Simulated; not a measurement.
Step 1 of the relaxation of Zn vacancy in crystalline InGaZnO4 (ordered Ga and Zn layers), charge −2: positions (Å) and forces (eV/Å). All values below come from PBE, PAW (plane waves to 420 eV). Γ-point k-points, no spin polarisation. The relaxation began from host sites, with small random moves.

```
188
Lattice="-5.0340 8.7191 0.0000 10.0680 0.0000 0.0000 0.0000 0.0000 -26.1112" Properties=species:S:1:pos:R:3:forces:R:3 pbc="T T T"
In    -0.0056     0.0036    -0.0877    0.0837   -0.1209   -0.4448
In     1.6711     0.9744   -17.4907    0.0137   -0.0320    0.0392
In    -0.0441     1.9021    -8.7654    0.5477   -0.1849    0.6818
Ga     0.0020     0.0077   -20.5554   -0.0635   -0.1607   -0.0481
Ga     1.6856     0.9718   -11.8513   -0.1185   -0.0531    0.6358
Ga     0.0104     1.9390    -3.2028   -0.2351   -0.5867   -0.4408
Zn     1.6751     0.9704   -23.1118   -0.0233   -0.0239   -0.3281
Zn    -0.0052     1.9302   -14.4159    0.0170    0.0681    0.1468
O      0.0258    -0.0162    -3.2133   -0.4095    0.6513    0.9749
O     -0.0400     0.0099    -7.7528    0.0447   -0.3816   -0.6792
O      0.0032    -0.0083   -18.5737   -0.0850    0.0602   -0.0195
O     -0.0049    -0.0072   -22.5423    0.0605    0.0837    0.1382
O      1.6749     0.9603    -9.8688    0.2753    0.2306   -0.4687
O      1.6841     0.9754   -13.8413   -0.0616   -0.1102   -0.1403
O      1.6721     0.9696   -20.5624    0.0659    0.0137   -0.0324
O      1.6757     0.9601   -25.1162    0.0392    0.0942    0.3657
O      0.0017     1.9298    -1.1608    0.0180    0.1037    0.0734
O     -0.0061     1.9958    -5.1243   -0.0310    0.5989    0.1667
O     -0.0060     1.9337   -11.8599    0.1621    0.0903   -0.2551
O     -0.0012     1.9308   -16.4072   -0.0261    0.0644   -0.1376
In     3.3503     0.0032    -0.0755    0.0130   -0.0746   -0.4915
In     5.0260     0.9650   -17.4875    0.0385    0.1179    0.0404
In     3.3587     1.9435    -8.7791   -0.6141   -0.3064    0.4325
Ga     3.3498     0.0004   -20.5578    0.0662   -0.0535    0.0127
Ga     5.0405     0.9730   -11.8430   -0.0753   -0.0618    0.2234
Ga     3.3483     1.9422    -3.1426    0.0961   -0.1479   -0.4205
Zn     3.3079    -0.0356    -5.7169   -0.4181    0.1425    0.4915
Zn     5.0315     0.9642   -23.1275    0.0592    0.0507   -0.1159
Zn     3.3481     1.9415   -14.4183    0.1079   -0.0588    0.1136
O      3.3539    -0.0013    -3.1703    0.0477    0.1347    0.3211
O      3.3093    -0.0234    -7.6798    0.4557    0.1755   -0.6894
O      3.3490     0.0056   -18.5730    0.0186   -0.0648   -0.0622
O      3.3594     0.0053   -22.5384   -0.0768   -0.0653    0.0815
O      5.0272     0.9744    -9.8704    0.0692   -0.0342   -0.1209
O      5.0405     0.9657   -13.8465   -0.1083    0.0193   -0.0744
O      5.0333     0.9615   -20.5744   -0.0079    0.1051    0.1043
O      5.0384     0.9676   -25.1090   -0.0840    0.0141    0.1692
O      3.3536     1.9382    -1.1736    0.0132    0.0043    0.5056
O      3.3930     1.9787    -5.1139   -0.5460   -0.3895   -0.3361
O      3.3538     1.9376   -11.8567    0.1857    0.1174   -0.2266
O      3.3540     1.9289   -16.4142   -0.0015    0.0805   -0.0214
In     6.7164     0.0019    -0.0740    0.0202   -0.0736   -0.5343
In     8.3856     0.9619   -17.4928    0.0714    0.1360    0.0856
In     6.7195     1.9372    -8.7805    0.1194    0.0829    0.3898
Ga     6.7096     0.0030   -20.5431    0.0363   -0.0029   -0.2245
Ga     8.3944     0.9747   -11.8424   -0.0424   -0.1351    0.4733
Ga     6.7033     1.9396    -3.1446    0.0580   -0.0798   -0.4238
Zn     6.7034    -0.0582    -5.7009    0.6387    0.4051    0.4309
Zn     8.3918     0.9602   -23.1222    0.0079    0.0808   -0.2772
Zn     6.7063     1.9445   -14.4157    0.0903   -0.0617    0.1279
O      6.7091     0.0068    -3.1565   -0.2109    0.0234    0.3149
O      6.7183     0.0461    -7.6713   -0.3776   -0.3280   -0.6276
O      6.7053    -0.0016   -18.5666    0.0456    0.0198   -0.0556
O      6.7179     0.0034   -22.5507   -0.0693   -0.0381    0.2544
O      8.3878     0.9723    -9.8607   -0.4953    0.0198   -0.6176
O      8.3967     0.9680   -13.8351   -0.0993   -0.0522   -0.2235
O      8.3913     0.9774   -20.5714   -0.0608   -0.1602    0.1155
O      8.3852     0.9640   -25.1226    0.0307    0.0666    0.4023
O      6.7101     1.9301    -1.1604   -0.0356    0.1372    0.3629
O      6.6572     1.9552    -5.1205    0.6392   -0.2450   -0.2240
O      6.7190     1.9326   -11.8680   -0.1372    0.0998   -0.1905
O      6.7081     1.9306   -16.4089    0.0099    0.0367   -0.1238
In    -1.6695     2.9035    -0.0823   -0.0408   -0.0632   -0.4138
In    -0.0009     3.8839   -17.4870    0.0737   -0.1863    0.0184
In    -1.6759     4.8405    -8.7934    0.0613   -0.0179    0.3438
Ga    -1.6744     2.8992   -20.5553   -0.0648    0.2173   -0.0915
Ga     0.0032     3.8706   -11.8405   -0.1074   -0.0453    0.3319
Ga    -1.6835     4.8373    -3.1463   -0.1077    0.1453   -0.3862
Zn    -1.6228     2.9081    -5.7361   -0.1682   -0.4549    0.7448
Zn    -0.0026     3.8821   -23.1151    0.0102   -0.0904   -0.2825
Zn    -1.6811     4.8518   -14.4195    0.0282   -0.0709    0.1394
O     -1.6829     2.9135    -3.1590   -0.1973   -0.0147    0.3563
O     -1.6657     2.9291    -7.6551   -0.3637    0.0630   -1.1321
O     -1.6750     2.9115   -18.5657    0.0064   -0.0853   -0.0721
O     -1.6726     2.9044   -22.5517   -0.0799   -0.0018    0.1480
O     -0.0080     3.8759    -9.8646    0.0244   -0.0727   -0.2929
O     -0.0066     3.8804   -13.8443    0.0579   -0.0573   -0.1071
O      0.0027     3.8670   -20.5716   -0.0487    0.1408    0.0483
O      0.0085     3.8725   -25.1176   -0.0428    0.0688    0.2993
O     -1.6723     4.8480    -1.1593   -0.0199   -0.0319    0.2488
O     -1.6712     4.8437    -5.1432   -0.0076    0.0674    0.0458
O     -1.6779     4.8364   -11.8702    0.0251    0.0913   -0.1409
O     -1.6841     4.8384   -16.4166    0.0733    0.1016    0.0198
In     1.6810     2.9098    -0.0739   -0.0955   -0.1360   -0.4586
In     3.3611     3.8791   -17.4828   -0.0528   -0.0984   -0.0196
In     1.6852     4.8399    -8.7888   -0.3661   -0.2441    0.4194
Ga     1.6727     2.9048   -20.5583    0.0686    0.0605   -0.0511
Ga     3.3506     3.8792   -11.8535    0.0795   -0.0717    0.4105
Ga     1.6772     4.8391    -3.1513    0.1619    0.0787   -0.3121
Zn     1.6212     2.8872    -5.7108    0.1501   -0.1981    0.2375
Zn     3.3628     3.8717   -23.1154   -0.0574    0.0535   -0.2776
Zn     1.6766     4.8365   -14.4212   -0.0333   -0.0028    0.1906
O      1.6701     2.9087    -3.1653    0.3286    0.1074    0.3788
O      1.6274     2.9227    -7.6814    0.4336    0.0083   -0.6890
O      1.6796     2.8995   -18.5780   -0.0138    0.1047    0.0912
O      1.6800     2.9097   -22.5529   -0.0071   -0.0484    0.1857
O      3.3541     3.8836    -9.8662    0.0200   -0.0183   -0.2511
O      3.3544     3.8714   -13.8330   -0.0122    0.0316   -0.2529
O      3.3511     3.8815   -20.5733   -0.0190   -0.0580    0.0415
O      3.3559     3.8667   -25.1198    0.0208    0.0676    0.3411
O      1.6866     4.8456    -1.1669   -0.1082   -0.0381    0.3531
O      1.6834     4.8490    -5.1322   -0.0200    0.0687   -0.1713
O      1.6735     4.8393   -11.8591    0.0528    0.0645   -0.1707
O      1.6846     4.8418   -16.4072   -0.0662    0.0236   -0.1223
In     5.0290     2.9057    -0.0742    0.1293    0.0186   -0.4405
In     6.7189     3.8794   -17.4931   -0.1136   -0.1243    0.0358
In     5.0273     4.8380    -8.7854    0.1403    0.1224    0.3407
Ga     5.0261     2.9078   -20.5472    0.1410    0.0215   -0.1350
Ga     6.7197     3.8713   -11.8503   -0.1645    0.0323    0.3691
Ga     5.0393     4.8416    -3.1369   -0.1161    0.0366   -0.4287
Zn     5.0379     2.9006    -5.7070   -0.0368    0.0776    0.1205
Zn     6.7076     3.8830   -23.1201    0.0431   -0.0698   -0.1983
Zn     5.0345     4.8429   -14.4075   -0.0121   -0.0216    0.0850
O      5.0291     2.9057    -3.1692   -0.0200    0.1298    0.5209
O      5.0252     2.9079    -7.7083    0.0184    0.0229   -0.3239
O      5.0314     2.9150   -18.5734    0.0259   -0.0884   -0.0012
O      5.0256     2.9048   -22.5420    0.1095   -0.0135    0.1494
O      6.7084     3.8717    -9.8762   -0.0051   -0.0359   -0.1838
O      6.7125     3.8808   -13.8340   -0.0109   -0.0326   -0.2102
O      6.7178     3.8821   -20.5689   -0.0768   -0.1480    0.0203
O      6.7209     3.8743   -25.1180   -0.0525    0.0175    0.2501
O      5.0263     4.8479    -1.1674    0.0858   -0.0792    0.4869
O      5.0859     4.8175    -5.1228   -0.6171    0.1998   -0.2050
O      5.0262     4.8477   -11.8630    0.1031   -0.0770   -0.1812
O      5.0383     4.8380   -16.4078    0.0106    0.0370   -0.0181
In    -3.3484     5.8172    -0.0836   -0.2062    0.0336   -0.3433
In    -1.6790     6.7794   -17.4978   -0.0556    0.0557    0.0368
In    -3.4124     7.7366    -8.7702    0.0274    0.5746    0.8120
Ga    -3.3599     5.8181   -20.5574    0.0817   -0.1052   -0.0726
Ga    -1.6862     6.7791   -11.8447    0.1877   -0.0022    0.4776
Ga    -3.4071     7.7523    -3.1751    0.5745   -0.0174   -0.7169
Zn    -3.3775     5.7801    -5.7582    0.1387    0.7730    0.8184
Zn    -1.6691     6.7818   -23.1186   -0.0945   -0.0135   -0.2145
Zn    -3.3548     7.7423   -14.4202   -0.0483    0.0880    0.1481
O     -3.3639     5.8165    -3.1594    0.1301   -0.4266    0.4555
O     -3.3252     5.7675    -7.6846   -0.2909    0.0126   -0.9114
O     -3.3495     5.8085   -18.5769   -0.0536    0.0728    0.0637
O     -3.3641     5.8161   -22.5469    0.1208    0.0120    0.1195
O     -1.6867     6.7839    -9.8682    0.0091    0.0031   -0.2034
O     -1.6832     6.7806   -13.8338    0.0614    0.0196   -0.2173
O     -1.6734     6.7739   -20.5703   -0.0717    0.1576    0.0264
O     -1.6838     6.7863   -25.1117    0.1157   -0.0332    0.2734
O     -3.3575     7.7438    -1.1590    0.0426    0.0380    0.2451
O     -3.3287     7.7042    -5.1103    0.7621   -0.5544   -0.1971
O     -3.3485     7.7464   -11.8685   -0.1480    0.0632   -0.2434
O     -3.3648     7.7507   -16.4148    0.0938   -0.0170   -0.0074
In    -0.0049     5.8095    -0.0884    0.1351    0.1147   -0.2933
In     1.6796     6.7849   -17.4809    0.0060   -0.1041   -0.0351
In     0.0019     7.7584    -8.7818   -0.2985    0.0342    0.4307
Ga     0.0005     5.8201   -20.5461    0.0181   -0.2099   -0.2115
Ga     1.6852     6.7813   -11.8529   -0.0763    0.0261    0.3620
Ga    -0.0082     7.7507    -3.1475    0.0998    0.1667   -0.2166
Zn    -0.0062     5.8108    -5.7189    0.0675   -0.0707    0.1770
Zn     1.6737     6.7890   -23.1230    0.0400   -0.0400   -0.2469
Zn    -0.0029     7.7446   -14.4101    0.0280    0.0376    0.0823
O      0.0059     5.8064    -3.1591   -0.1742    0.0592    0.1775
O     -0.0011     5.8074    -7.7164    0.0828    0.1829   -0.1799
O     -0.0005     5.8112   -18.5813    0.0396    0.0160    0.1628
O      0.0015     5.8046   -22.5483    0.0350    0.1346    0.2181
O      1.6726     6.7834    -9.8756    0.0549   -0.0104   -0.0152
O      1.6824     6.7742   -13.8383   -0.0460    0.0021   -0.2223
O      1.6763     6.7840   -20.5607    0.0454    0.0374   -0.0060
O      1.6826     6.7887   -25.1198   -0.0889   -0.0953    0.3093
O      0.0087     7.7522    -1.1638   -0.1206   -0.0416    0.3764
O     -0.0056     7.7448    -5.1417   -0.1458   -0.1114   -0.0417
O      0.0078     7.7515   -11.8610   -0.0988   -0.0259   -0.2121
O     -0.0026     7.7486   -16.4214   -0.0146   -0.0651    0.0935
In     3.3522     5.8157    -0.0892    0.1121    0.0915   -0.3430
In     5.0356     6.7833   -17.4804    0.0295   -0.1245   -0.0756
In     3.3346     7.7183    -8.7394    0.6477    0.7867    0.5392
Ga     3.3530     5.8137   -20.5597    0.0980    0.0498    0.0049
Ga     5.0396     6.7886   -11.8482   -0.1146   -0.0572    0.4727
Ga     3.3941     7.7644    -3.1880   -0.1334    0.0937   -0.3644
Zn     3.3598     5.8711    -5.7261    0.2241    0.3287    0.8758
Zn     5.0268     6.7761   -23.1200    0.0624    0.0526   -0.2864
Zn     3.3551     7.7427   -14.4210    0.0082    0.0994    0.1870
O      3.3483     5.8086    -3.1638    0.2691   -0.2522    0.2483
O      3.3202     5.7998    -7.6629    0.2100   -0.1724   -0.8026
O      3.3558     5.8058   -18.5668    0.0003    0.0884   -0.0749
O      3.3602     5.8181   -22.5507   -0.1390   -0.0549    0.1971
O      5.0401     6.7815    -9.8621   -0.2569   -0.5055   -0.5078
O      5.0293     6.7752   -13.8367    0.0487    0.0836   -0.1941
O      5.0430     6.7825   -20.5689   -0.2013    0.0385    0.0697
O      5.0322     6.7862   -25.1092   -0.0010   -0.0856    0.1837
O      3.3647     7.7482    -1.1648   -0.0410    0.0284    0.1330
O      3.3376     7.7793    -5.0881   -0.7886   -0.7863   -0.4677
O      3.3497     7.7529   -11.8595    0.1587   -0.0329   -0.2052
O      3.3627     7.7446   -16.4147   -0.0679    0.0338    0.0007
```

The cell's energy here lies 1.35 eV above the relaxed end, reached after 7 steps.
